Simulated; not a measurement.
Response to strain in LaFeAsO

The parent structure is LaFeAsO (space group P4/nmm, No. 129; a = 3.9661 Å, c = 8.4777 Å; non-magnetic). Axes: x, y, z lie along a, b, c of the conventional cell.

Strains are applied to the cell and any free atomic positions relax; under biaxial strain the out-of-plane vector relaxes too.

Calculations: PBEsol (PAW, spin-orbit coupling left out).

| variant | largest internal atomic displacement | shortest interatomic distance |
|---|---|---|
| base | – | 230.7 pm |
| biaxial strain −1.15 %, plane normal [001], relaxed out of plane | – | 230.3 pm |
| isotropic strain +0.62 % | 0.014 Å | 231.4 pm |
| uniaxial strain ε_zz = +1.81 % | 0.012 Å | 231.3 pm |
| tensor shear ε_yz = +1.92 % | 0.030 Å | 229.6 pm |

Without a gap, meshes like the base's 12×12×6 leave anisotropic stresses uncertain by several tenths of a GPa, and small strain energies with them. Whether these cells are dynamically stable was not tested. Starting moments died away, wholly or in part, for the base; another magnetic solution may exist. No Hubbard U is applied and the magnetic state is the run's own (LaFeAsO not spin-polarised; LaFeAsO non-magnetic); other magnetic orders, which need larger cells, were not tried and can change the gap. All final runs are without spin polarisation.
